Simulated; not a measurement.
rock salt KF, (110) cell, strained to ScAs (held in plane at the lattice of ScAs): strain +1.19 and +1.14 % in plane, -0.84 % along the normal after relaxing.

```xyz
4
Lattice="3.8781 0.0000 0.0000 0.0000 5.4820 0.0000 0.0000 0.0000 3.8002" Properties=species:S:1:pos:R:3 pbc="T T T"
K      0.0000     0.0000     0.0000
F      0.0000     2.7410     0.0000
K      1.9391     2.7410     1.9001
F      1.9391     0.0000     1.9001
```

Levels used, each named beside its values: PBE (plane waves to 420 eV, PAW); r2SCAN (plane waves to 500 eV, PAW); HSE06 (plane waves to 420 eV, PAW). Geometries and values that name no level are of the first. Scalar-relativistic, without spin–orbit coupling; PBE gaps are too small against experiment. Its k-point mesh 8×6×8, Fermi–Dirac width 0.01 eV. HSE06 ran on meshes of its own (5×4×5); its edges and gaps are taken over the mesh and over extra points off it, mostly where PBE has its edges.

All levels ran on one geometry.

| level | mesh | gap (eV) | valence edge over the mean potential (eV) | conduction edge (eV) |
|---|---|---|---|---|
| PBE | 8×6×8 | 5.87 | -1.58 | 4.30 |
| r2SCAN | 8×6×8 | 6.52 | -2.12 | 4.40 |
| HSE06 | 5×4×5 | ? | ? | ? |

### Question
Some entries are withheld; supply them.

### Answer

- HSE06, gap (eV): 7.85
- HSE06, valence edge over the mean potential (eV): -3.16
- HSE06, conduction edge (eV): 4.69
